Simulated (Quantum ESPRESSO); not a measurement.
# Several settings converged on Ge (Fd-3m, 2 atoms in the cell)

```
CELL_PARAMETERS angstrom
      0.00000     2.84314     2.84314
      2.84314     0.00000     2.84314
      2.84314     2.84314     0.00000
ATOMIC_POSITIONS crystal
  Ge 0.00000 0.00000 0.00000
  Ge 0.25000 0.25000 0.25000
```

Base method: PBE, PSlibrary ultrasoft (PBE) pseudopotentials (plane waves; Quantum ESPRESSO).

Base settings: ecutwfc = 30 Ry; ecutrho = 180 Ry; occupations = smearing; smearing = fd; degauss = 0.000734986 Ry; potentials = {Ge: Ge.pbe-n-rrkjus_psl.1.0.0.UPF}; K_POINTS = automatic 8 8 8 0 0 0; conv_thr = 1e-10 Ry; mixing_beta = 0.7.

The count of work is k-points × plane waves × bands × iterations; it is no time. Core times come from one kind of shared machine, to one figure; runs under 30 s give none.

**Zone-centre phonons against the mesh**

In this ladder: ph.x.tr2_ph = 1e-14; ph.x.fildyn = dyn.G; dynmat.x.fildyn = dyn.G; dynmat.x.asr = simple.

Frequencies are those of the unrelaxed cell, without the LO-TO term of polar crystals.

Only quantities that move along the ladder and can be compared are tabulated.

```csv
K_POINTS,highest zone-centre frequency (cm⁻¹),core time / last (rough)
automatic 3 3 3 0 0 0,0.0,–
automatic 4 4 4 0 0 0,0.0,–
automatic 5 5 5 0 0 0,80.1,–
automatic 6 6 6 0 0 0,187.6,–
automatic 10 10 10 0 0 0,273.9,0.2
automatic 12 12 12 0 0 0,283.4,0.3
automatic 15 15 15 0 0 0,289.7,0.6
automatic 18 18 18 0 0 0,292.5,0.7
automatic 23 23 23 0 0 0,294.4,1
```

Coarsest K_POINTS that holds the highest zone-centre frequency within 10 cm⁻¹ of the last step, with all finer ones: automatic 15 15 15 0 0 0; the step before is off by 11 cm⁻¹.

The 0.0 cm⁻¹ at automatic 3 3 3 0 0 0 and automatic 4 4 4 0 0 0 is that of the acoustic modes: on these meshes the optical modes come out imaginary, so the acoustic zero is the highest. This is an artefact of the coarse mesh, no instability of Ge, and the equal values are no sign of convergence.

**The size of a vacancy's supercell**

On Ge (Fd-3m, 4 atoms in the cell), and larger cells.

Steps: 2 x 1 x 1 supercell, one Ge atom taken out, nothing relaxed; 2 x 2 x 1 supercell, one Ge atom taken out, nothing relaxed; and so on, with the mesh thinned in proportion.

Only quantities that move along the ladder and can be compared are tabulated.

```tsv
atoms	unrelaxed vacancy energy (eV)	count of work / last	core time / last (rough)
4	1.845	0.026	–
8	2.022	0.092	0.07
16	2.115	0.085	0.07
24	2.247	0.46	0.3
36	2.341	1.0	1
```

Smallest size that holds the unrelaxed vacancy energy within 0.05 eV: not settled: the last two steps still differ by 0.094 eV, over half the tolerance, so the ladder does not show it.

On the base run: the starting cell has typed, rounded lattice constants, without a prior relaxation at this level. Its lattice was rescaled by up to half a per cent.
